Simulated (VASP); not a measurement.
**TiB2: stress against strain**

TiB2 (AlB2 type, P6/mmm, 8.379 Å³/atom and stress up to 0.11 GPa in the relaxed cell, c along z) under an equal strain ε along x and y, with z held. PBEsol in VASP (plane waves, PAW), 600 eV, 18×18×14 Γ-centred mesh, Methfessel-Paxton smearing 0.10 eV; ions are relaxed, or left where forces stay under 0.02 eV/Å, within the symmetry of each cell. Stress is positive for a compressed cell.

Here s stands for strain and y for stress xx.

```csv
strain (%),stress xx (GPa)
-3.00,?
-1.50,12.09
-1.00,7.92
-0.50,3.92
0.00,0.11
0.50,-3.54
1.00,-7.03
1.50,-10.37
```

Problem. Using a straight line, estimate the missing y at s = -3.00 from the other rows, showing the fit.

Solution. Means: s 0, y 0.443. About the means, the sum of products is -52.370 and the sum of squares of s is 7.0000; the slope is their ratio. Least squares gives y = 0.443 - 7.4814·s. Residuals (row less fit): 0.425, -0.004, -0.264, -0.333, -0.242, 0.008, 0.409; standard error 0.343 (degrees of freedom: 5). The slope gives the elastic constants C11 + C12 = about 750 GPa. At the withheld row, y = 0.443 - 7.4814 × (-3.0) = 22.887 GPa. The calculation gives 25.79 GPa, 2.903 GPa above the prediction (8.0 % of the range of y in the table). The row lies outside the fitted rows, so this is an extrapolation. From the scatter of the fitted rows alone, a prediction at this place has a standard error of 0.534 GPa, so the miss is 5.4 times that.

A polynomial of degree 2 through the 12 other runs of the series gives 25.63 there, so most of the miss is curvature that the fit leaves out. In a metal these values are sensitive to mesh and smearing; energies are taken to zero smearing, stresses follow the free energy. The runs aren't spin-polarised. Rows are the converged runs of the series near zero and its far end, less any whose ions stayed unrelaxed beside relaxed ones; series whose fitted rows scatter by over a few per cent of the range, as at a crossing or softening among them, aren't shown in this form. Most that stay on the fit to the last digits aren't either.
